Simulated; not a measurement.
We consider antifluorite Na₂O, described by revPBE (plane waves, PAW).

Run with plane-wave cutoff 520 eV, 10×10×10 k mesh, Fermi–Dirac smearing 0.01 eV, scalar-relativistic PAW data made under PBE.

Pressure at four volumes; x = ln(V/15.254 Å³). One pressure is withheld.

```tsv
V (Å³/atom)	x	P (GPa)
14.339	-0.0619	2.83
15.254	0.0000	-0.02
15.864	0.0392	-1.47
16.169	0.0583	?
```

Problem. Pass a parabola P(x) through the three rows shown, estimate the bulk modulus and its pressure derivative near zero pressure, and predict the withheld pressure.

Solution. Slopes between the rows: (-0.02 − (2.83))/(0.0000 − (-0.0619)) = -46.04 and (-1.47 − (-0.02))/(0.0392 − (0.0000)) = -36.99 GPa. Their difference over the span 0.1011 is c = 9.05/0.1011 = 89.5 GPa, so P(x) = 2.83 + (-46.04)(x − (-0.0619)) + 89.5 (x − (-0.0619))(x − (0.0000)). At the middle row B = −dP/dx = −[-46.04 + 89.5 × 0.0619] = 40.5 GPa, and B′ = dB/dP = 2c/B = 4.4. At x = 0.0583 the parabola gives -2.08 GPa; the run gives -2.09 GPa. The Birch–Murnaghan fit to the energies at all volumes has B0 = 40.4 GPa and B′ = 4.3.

The program is a quantum-chemistry and plane-wave code.
